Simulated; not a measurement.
```yaml
crystal:
  lattice:
    - [0.00000, 2.23174, 2.29974]
    - [2.23174, 0.00000, 2.29974]
    - [2.23174, 2.23174, 0.00000]
  atoms:
    - { symbol: Ga, position: [0.00000, 0.00000, 0.00000] }
    - { symbol: N, position: [0.25000, 0.25000, 0.25000] }
```

All values below come from PBE with spin-orbit coupling, rigid bands (plane waves, PAW). The masses are for light doping (1e16 carriers per cm³). Condition of this run: uniaxial stress along [001] of -4 GPa (compression positive) (the target of the relaxation). How the cell was made: cell and atoms relaxed with PBEsol, then loaded as said.

Q: Predict the hole conductivity mass (n e² τ/σ) at 300 K, by direction if it differs.

A: 0.75 (x), 0.75 (y), 0.99 (z) mₑ.

Q: Predict the electron conductivity mass (n e² τ/σ) at 300 K, by direction if it differs.

A: 0.164 (x), 0.164 (y), 0.172 (z) mₑ.

Q: And the band gap?

A: 1.66 eV at this level; semilocal functionals usually fall short of the measured gap.

Rigid bands, one relaxation time for all states, no polarons. Geometry: cell and atoms relaxed with PBEsol.

This is zinc-blende GaN, whose symmetry the stress along [001] lowers to I-4m2. Zinc-blende GaN is metastable; the form stable at room temperature and pressure is wurtzite (space group No. 186).
